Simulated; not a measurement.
# PbTiO3, carrier doping

Base system: PbTiO$_{3}$ in the cubic perovskite structure (space group Pm-3m, No. 221).

```yaml
crystal:
  lattice:
    - [3.93504, 0.00000, 0.00000]
    - [0.00000, 3.93504, 0.00000]
    - [0.00000, 0.00000, 3.93504]
  atoms:
    - { symbol: Pb, position: [0.00000, 0.00000, 0.00000] }
    - { symbol: Ti, position: [0.50000, 0.50000, 0.50000] }
    - { symbol: O, position: [0.00000, 0.50000, 0.50000] }
    - { symbol: O, position: [0.50000, 0.50000, 0.00000] }
    - { symbol: O, position: [0.50000, 0.00000, 0.50000] }
```

Carriers are added at fixed cell with a uniform background; the Fermi–Dirac width is that of 300 K.

All numbers come from Kohn–Sham DFT with the r2SCAN functional, run with PAW and 500 eV plane waves, no SOC.

Notes on the quantities. Fermi level from band edge: Fermi level relative to the doped band's edge (positive inside the band; to 0.05 eV).

| change | Fermi level from band edge | gap between the host's bands |
|---|---|---|
| undoped | – | 1.92 eV |
| electrons 2.0×10^21 cm⁻³ | +0.15 eV | 2.13 eV |
| electrons 3.0×10^21 cm⁻³ | +0.15 eV | 2.24 eV |
| electrons 5.0×10^21 cm⁻³ | +0.25 eV | 2.45 eV |
| electrons 1.0×10^22 cm⁻³ | +0.45 eV | 2.87 eV |
| holes 2.0×10^21 cm⁻³ | +0.40 eV | … |
| holes 3.0×10^21 cm⁻³ | +0.45 eV | 1.96 eV |
| holes 5.0×10^21 cm⁻³ | … | 1.98 eV |
| holes 1.0×10^22 cm⁻³ | +0.65 eV | 2.03 eV |

Question: Fill in the withheld entries from the trend.

Answer: 
- holes 2.0×10^21 cm⁻³, gap between the host's bands: 1.95 eV
- holes 5.0×10^21 cm⁻³, Fermi level from band edge: +0.55 eV

Charged cell with a jellium background: band edges are those of the host's band count, energies are not comparable with the neutral cell, and many-body gap narrowing is missing. With Pb present, leaving out spin-orbit coupling can change the band edges. No phonon test of stability was made. All final runs are without spin polarisation. Many cubic perovskites are stable only at high temperature; tilts and polar distortions were not tested. This is not the structure that PbTiO3 has at room temperature and ambient pressure.
